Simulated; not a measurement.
SnO2 (model structure, started from the polar ZrO2 type, Pbcn, No. 60, 12 atoms in the cell): smallest direct gap on the k points sampled by level of theory

No measured value is used here.

```tsv
level (code)	value (eV)
LDA	1.22
PBEsol+SOC	1.27
r²SCAN+SOC	2.01
HSE06	3.04
```

Computed values are for a static lattice. Levels without +SOC have no spin–orbit coupling; where heavier elements are present it shifts gaps, mostly down, and can invert bands.  Values are at the PBEsol cell. Cutoffs and k meshes differ between the levels. The program's density-functional and Hartree–Fock values are scalar-relativistic unless marked +SOC, with PAW data made under PBE.

A model structure was made by putting elements into a prototype or built by hand; it is no filed structure, need not be a known phase, and can be a saddle point held by its symmetry.

The program is a code for electronic structure.
